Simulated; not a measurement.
Density of states of a (001) slab of Sr (cut from a parent of space group no. 225; 2 atoms in the cell).

```yaml
crystal:
  lattice:
    - [4.36696, 0.00000, 0.00000]
    - [-4.36696, 4.36696, 0.00000]
    - [0.00000, 0.00000, 15.03360]
  atoms:
    - { symbol: Sr, position: [0.00000, 0.00000, 0.60089] }
    - { symbol: Sr, position: [0.00000, 0.50000, 0.39911] }
```

Level of theory: PBE (plane waves, PAW).

SCF settings: kpoints.mp_grid.grid = 7 7 1; hamiltonian.xc = pbe; hamiltonian.pseudopotentials = {kind: paw} (the program's default PAW files); scf.occupations.method = methfessel_paxton; scf.occupations.width = 0.05 eV. Keys of the DOS step: output.dos.nscf_kmesh.grid = 11 11 1; output.dos.method = {smearing: {sigma: 0.02}} eV.

The starting cell comes from a database of computed structures (which also holds hypothetical and non-ambient phases and stackings), without a prior relaxation at this level. The slab is cut from that crystal, and its faces are unrelaxed. Its lattice was rescaled in the plane by a random factor within 2.5 % of one.

Total DOS (both spins), as means of the tabulated values in each energy bin; the zero is the program's Fermi level or highest filled level, and the curve is cut to this window:

(E (eV), states/eV/cell): (-7.75, 0.00); (-7.25, 0.00); (-6.75, 0.00); (-6.25, 0.00); (-5.75, 0.00); (-5.25, 0.00); (-4.75, 0.00); (-4.25, 0.00); (-3.75, 0.00); (-3.25, 0.13); (-2.75, 0.57); (-2.25, 0.79); (-1.75, 1.08); (-1.25, 1.61); (-0.75, 2.23); (-0.25, 1.55); (0.25, 5.53); (0.75, 4.50)

Keys are those of the program.
